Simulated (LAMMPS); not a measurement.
LAMMPS input (classical MD, pair style eam, the elements' _u3.eam files (universal-3 set of Foiles, Baskes and Daw)):

```
units metal
atom_style atomic
atom_modify map array
boundary p p p
read_data cell.data
pair_style eam
pair_coeff 1 1 Cu_u3.eam
pair_coeff 2 2 Ag_u3.eam
pair_coeff 3 3 Au_u3.eam
pair_coeff 4 4 Ni_u3.eam
pair_coeff 5 5 Pd_u3.eam
pair_coeff 6 6 Pt_u3.eam
mass 1 63.5460
mass 2 107.8682
mass 3 196.9666
mass 4 58.6934
mass 5 106.4200
mass 6 195.0840
neighbor 1.5 bin
neigh_modify every 1 delay 0 check yes one 6000 page 200000
timestep 0.002
compute xu all property/atom xu yu zu
thermo_style custom step temp pe etotal enthalpy press vol lx ly lz
thermo_modify norm no flush no
thermo 1000
velocity all create 630 11647668 dist gaussian mom yes
fix md0 all npt temp 630 2016 0.1 iso 30000 30000 1.0 drag 2.0
run 1500
unfix md0
fix md0 all npt temp 2016 2016 0.1 iso 30000 30000 1.0 drag 2.0
run 1000
unfix md0
fix md0 all npt temp 2016 2016 0.1 iso 30000 30000 1.0
run 3000
unfix md0
fix md0 all nvt temp 1510 1510 0.1
run 2000
unfix md0
fix md0 all npt temp 1510 1510 0.1 iso 0 0 1.0
run 7500
unfix md0
change_box all z delta -30 30 units box
fix mom all momentum 100 linear 1 1 1
fix md0 all nvt temp 1510 1510 0.1
run 7500
unfix md0
fix md0 all nvt temp 1510 1510 0.5
run 50000
unfix md0
```

The data file holds a free-standing liquid film of Ag with 25 % of Ag sites Au, 2352 atoms, at 1510 K.

End of the log (thermodynamic rows thinned):

```
# run of 7500 steps: all nvt temp 1510 1510 0.1
   Step         temp           pe       etotal        press          vol           lx           ly           lz
  15050      1495.92     -6426.51     -5971.91     -829.157       102687      30.2896      30.2896      111.925
  15350      1552.72     -6400.92     -5929.06      491.339       102687      30.2896      30.2896      111.925
  15650      1558.86     -6406.11     -5932.39     -574.886       102687      30.2896      30.2896      111.925
  15950       1494.1     -6403.15     -5949.11     -41.4535       102687      30.2896      30.2896      111.925
  16250      1482.46      -6412.5     -5961.99     -1830.67       102687      30.2896      30.2896      111.925
  16550      1546.78     -6389.55     -5919.49     -548.886       102687      30.2896      30.2896      111.925
  16850      1528.11     -6400.24     -5935.86     -688.478       102687      30.2896      30.2896      111.925
  17150      1545.22     -6405.91     -5936.33     -307.771       102687      30.2896      30.2896      111.925
  17450      1518.65     -6406.58     -5945.08      509.771       102687      30.2896      30.2896      111.925
  17750       1495.4     -6419.62     -5965.18     -308.009       102687      30.2896      30.2896      111.925
  18050      1488.45     -6422.31     -5969.98      478.693       102687      30.2896      30.2896      111.925
  18350      1513.85     -6418.26     -5958.22      1561.34       102687      30.2896      30.2896      111.925
  18650      1520.61     -6419.38     -5957.28      -634.23       102687      30.2896      30.2896      111.925
  18950      1542.61     -6423.83     -5955.05     -320.025       102687      30.2896      30.2896      111.925
  19250       1537.6     -6414.76      -5947.5     -851.948       102687      30.2896      30.2896      111.925
  19550      1537.62     -6404.21     -5936.94      29.3448       102687      30.2896      30.2896      111.925
  19850      1513.96     -6408.58      -5948.5     -689.621       102687      30.2896      30.2896      111.925
  20150      1496.57     -6413.43     -5958.63     -109.331       102687      30.2896      30.2896      111.925
  20450      1538.48     -6407.97     -5940.44      10.4797       102687      30.2896      30.2896      111.925
  20750      1432.88     -6425.39     -5989.95     -975.355       102687      30.2896      30.2896      111.925
  21050      1468.02     -6417.46     -5971.34      252.174       102687      30.2896      30.2896      111.925
  21350      1436.67     -6422.82     -5986.23     -1174.26       102687      30.2896      30.2896      111.925
  21650      1521.13     -6397.83     -5935.57     -254.641       102687      30.2896      30.2896      111.925
  21950      1559.64      -6405.1     -5931.14     -387.109       102687      30.2896      30.2896      111.925
  22250      1514.18     -6381.55      -5921.4      361.076       102687      30.2896      30.2896      111.925
# run of 50000 steps: all nvt temp 1510 1510 0.5
   Step         temp           pe          pxx          pyy          pzz
  22510      1511.61      -6388.6     -1641.16     -2775.23      278.434
  24510      1535.15     -6451.18     -239.869     -1909.33     -796.527
  26510      1496.44     -6421.91      1096.42      938.207     -23.6549
  28510      1528.64     -6409.54     -1375.15      54.6846      891.147
  30510      1517.51     -6416.41     -1515.87     -1686.52     -293.106
  32510       1527.4     -6417.94     -1034.61     -2986.53      23.8494
  34510      1501.79     -6412.65     -956.724     -788.399      254.493
  36510      1524.18     -6416.21      1995.14      2727.43      1540.08
  38510      1492.39     -6409.43     -1927.63     -1081.77     -1068.41
  40510      1449.12     -6424.93       82.789     -1114.53      137.261
  42510      1522.08     -6432.33     -506.344      879.048     -83.1643
  44510      1484.72      -6405.5     -1611.03     -1434.54     -256.006
  46510      1530.43     -6418.39     -140.516     -609.904      952.056
  48510      1511.44     -6423.94      628.766      591.361      980.864
  50510      1492.63     -6420.19     -1534.53     -1575.29     -685.938
  52510      1503.08     -6417.87     -2144.08     -1740.64     -1295.86
  54510      1502.03     -6400.41     -1332.12     -1466.25     -506.564
  56510       1554.9     -6430.59     -138.272     -896.309      1030.07
  58510         1537     -6429.75     -2739.72     -2855.69     -2058.79
  60510      1480.33     -6399.36     -70.9753      260.471     -358.355
  62510      1493.25     -6419.76     -848.145      4.22791      197.785
  64510      1504.88     -6401.19     -969.154     -554.339      408.118
  66510      1517.42     -6417.46     -135.933     -186.591     -371.645
  68510      1492.26     -6425.58     -878.141      -1126.4      554.741
  70510      1508.92     -6402.36     -258.845     -1712.47       738.26
```

* **surface tension**: 0.309 ± 0.008 N/m
* **excess potential energy of the surface**: 0.59 J/m²
* **number density in the middle**: 0.0492 Å⁻³
